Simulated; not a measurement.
Consider As in the A7 type structure (space group R-3m, No. 166; layered).

```yaml
crystal:
  lattice:
    - [1.88053, 1.08572, 3.57784]
    - [-1.88053, 1.08572, 3.57784]
    - [0.00000, -2.17144, 3.57784]
  atoms:
    - { symbol: As, position: [0.22600, 0.22600, 0.22600] }
    - { symbol: As, position: [0.77400, 0.77400, 0.77400] }
```

Computed with r2SCAN+rVV10, PAW, 500 eV (without spin-orbit coupling).

Before the change:

- Volume per atom: 21.91 Å³
- Band gap: zero

Now apply this change: Pb takes the place of As on all its sites; the structure is relaxed again.

Tabulated Pauling electronegativity and covalent radius: As 2.18, 1.19 Å; Pb 2.33, 1.46 Å.

**Question.** How does this affect the volume per atom and band gap?

**Answer.** The volume per atom increases by 10.364 Å³ (21.91 Å³ → 32.28 Å³); the band gap stays zero.

Stability against distortions was not tested. Pb changed shape or symmetry markedly on relaxing and may have left the parent's structure type. This is not the structure that Pb has at room temperature and ambient pressure.
